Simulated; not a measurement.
**rock-salt MgO: the defect Fe on the Mg site (Fe_Mg)**

The numbers are results of PBE, PAW (plane waves to 420 eV), not measurements. Cell: 64 sites, 2×2×2; final energies on a 2×2×2 shifted mesh. Site at the start: the Mg site. Charged cells carry a point-charge image correction with potential alignment at far atoms. Dielectric constants: PBE linear response of the host. Host gap at this level: 4.46 eV. These values are not converged in cell size to better than tenths of an eV. PBE underestimates the host's gap, which shifts levels and can delocalise carriers. Spin–orbit coupling is left out, and no Hubbard U is applied to the open shells. Each state is the lowest found from its start.

Formation energies E_f are given with the Fermi level at the valence-band maximum. Chemical conditions: O-rich (Δμ(Mg) = -5.37 eV, Δμ(Fe) = -2.97 eV, bounded by Fe2O3 (R-3c); only phases computed here count, gases as isolated molecules at 0 K). Reference phases: Fe: bcc Fe, ferromagnetic, Mg: hcp Mg.

```tsv
charge	moment (μB)	point group	largest move off a lattice site (Å)	image correction with alignment (eV)	E_f, O-rich (eV)	above the lowest spin state (eV)
+2	2.0	near Oh	0.22	1.00	-0.84	0.00
+2†	not spin-polarised	–	0.17	0.98	–	0.84
+1	5.0	Oh	0.05	0.35	-0.44	0.00
+1	5.0	Oh	0.05	0.35	-0.44	0.00
0	4.0	near Oh	0.06	0.00	1.66	0.00
0	not spin-polarised	Oh	0.02	0.00	2.28	0.62
−1†	3.0	–	0.12	0.05	–	0.00
−1†	3.0	–	0.12	0.05	–	0.00
```

† Not settled in this cell (a level filled in part): charge −1, for which no transition level is given, and charge +2 without spin polarisation. The level ε(+2/+1) rests on the settled +2 state of 2.0 μB.

Point groups are those of the whole cell at tolerances of 0.03 and 0.1 Å ("near" where only the looser one holds); none is given for unsettled states.

Starting moments that weren't kept: charge +2 began with 4 μB and ended with 2.0; charge +1 began with 1 μB and ended with 5.0; charge −1 began with 1 μB and ended with 3.0.

Transition levels above the valence-band maximum: ε(+2/+1) = 0.40 eV; ε(+1/0) = 2.10 eV. With a charge missing or unsettled, these needn't be thermodynamic levels.

All states together cost around 4 core-hours (rough).
